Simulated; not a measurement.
A run: hexagonal-diamond (lonsdaleite) Si with 3 of 8 atoms replaced by C, a hypothetical ordered cell (x(C) = 0.375, P3m1), relaxed beforehand; PBEsol (PAW, no SOC).

Input:

Input:
```yaml
crystal:
  lattice:
    - [3.1338930948, 0, 0]
    - [-1.5669465474, 2.7140310328, 0]
    - [0, 0, 11.2253735402]
  atoms:
    - { symbol: Si, position: [0.6666666667, 0.3333333333, 0.9515854764] }
    - { symbol: Si, position: [0.6666666667, 0.3333333333, 0.5037852034] }
    - { symbol: C, position: [0.3333333333, 0.6666666667, 0.5581284367] }
    - { symbol: C, position: [0.3333333333, 0.6666666667, 0.0057184007] }
    - { symbol: Si, position: [0.3333333333, 0.6666666667, 0.727614163] }
    - { symbol: Si, position: [0.3333333333, 0.6666666667, 0.1741970624] }
    - { symbol: C, position: [0.6666666667, 0.3333333333, 0.7827024296] }
    - { symbol: Si, position: [0.6666666667, 0.3333333333, 0.2962688279] }
basis: { ecutwfc: 420, ecutrho_ratio: 4, xc_grid: 2, fft_grid_basis: typed }
kpoints: { mp_grid: { grid: [17, 17, 4] } }
hamiltonian:
  xc: pbesol
  dispersion: none
  pseudopotentials: { kind: paw }
scf: { occupations: { method: fermi_dirac, width: 0.05 }, convergence: { dr2_threshold: 0.0000000008 } }
output: { forces: true, stress: true }
checkpoint: { write: state.ck, write_every: 1000 }
```

Output (explanatory and most iteration lines left out):

```
Pseudopotential: Si, paw, valence charge 4
Pseudopotential: C, paw, valence charge 4
Crystal: 8 atoms, lattice volume = 95.477 Å³
Basis set: ecut = 420 eV, 1873 PW (Γ), exchange–correlation on 48×48×160 points (8 copies of the dense FFT grid, shifted against one another)
Bands: 24, of which v1, the nominal top of the filled ones, is band 16 counted from 1 (15 counted from 0)
Symmetry: 6 space group operations
Space group: P3m1 (ITA 156), of the structure as read, at distance tolerance 4.6e-5 Å
k-points: 123 of 1156 (time reversal used)
Functional: x = pbesol(κ = 0.804, μ = 0.12345679012345678), c = pbesol(β = 0.046)
SCF iter   1: F=—  HF=-3847.179597 eV  |F-HF|=—  |Δ(HF+E_count)|=         —  Δρ=1.03e-2  dr2=5.12e-1  ethr=1.77e-3  ⟨swp⟩=6.4  Hψ=17070  notcnv=0  defer=43
SCF iter   2: F=—  HF=-3847.154976 eV  |F-HF|=—  |Δ(HF+E_count)|=   2.46e-2  Δρ=6.67e-3  dr2=3.88e-1  ethr=1.60e-3  ⟨swp⟩=1.0  Hψ=3936  notcnv=0  defer=57
SCF 1 converged in 10 iterations: F = -3847.095948 eV  dr2 = 5.76e-10
SCF converged after 10 iterations
Free energy (F): -3847.095948 eV
Internal energy: -3847.080327 eV  (E = F + TS)
E sigma→0 (E₀):  -3847.088138 eV
Entropy (-TS):   -0.015621 eV (-1.953 meV/atom)
Fermi energy:    10.649995 eV
--- Forces (eV/Å), atoms counted from 1 ---
  atom   1  Si     0.00000000     0.00000000    -0.00180292
  atom   2  Si     0.00000000     0.00000000     0.00288371
  atom   3  C      0.00000000    -0.00000000    -0.00277679
  atom   4  C      0.00000000    -0.00000000     0.00015047
  atom   5  Si     0.00000000    -0.00000000    -0.00039080
  atom   6  Si     0.00000000    -0.00000000    -0.00072889
  atom   7  C      0.00000000     0.00000000     0.00242696
  atom   8  Si     0.00000000     0.00000000     0.00023983
--- Stress (GPa, compression-positive) ---
        0.000116       0.000000      -0.000000
        0.000000       0.000116      -0.000000
       -0.000000      -0.000000       0.013828
  P = ⅓ Tr σ = 0.0047 GPa (0.047 kbar)
```

Each x is one ordered arrangement in a small cell, which overstates ordering effects compared with a random alloy. No symmetry-breaking start was tried, so stability is untested.
